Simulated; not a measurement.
Base system: Ge in the diamond structure (space group Fd-3m, No. 227; a = 5.6222 Å). Axes: x, y, z lie along the cube axes.

Computed with DFT with LDA, PAW potentials and a 420 eV plane-wave cutoff, spin-orbit coupling left out.

For the base:

| Property | Value |
|---|---|
| Pressure | 0.0 GPa |

It is then changed as follows: biaxial strain −1.67 %, plane normal [111], relaxed out of plane (Cartesian); in-plane vectors clamped, the third vector and the atoms free.

### Question
How does this affect the pressure?

### Answer
The pressure (mean of the normal stresses, compression positive) goes from zero to 2.1 GPa.

### Question
Predict the new valley order.

### Answer
The valley order (the lowest conduction-band minima on the path, energy above the VBM, named in the base's zone) amounts to L along [1-1-1] 0.02 eV; Γ 0.12 eV; a point along [010], about 0.9 Å⁻¹ from Γ 0.32 eV; L along [111] 0.37 eV.

Stability against distortions was not tested.
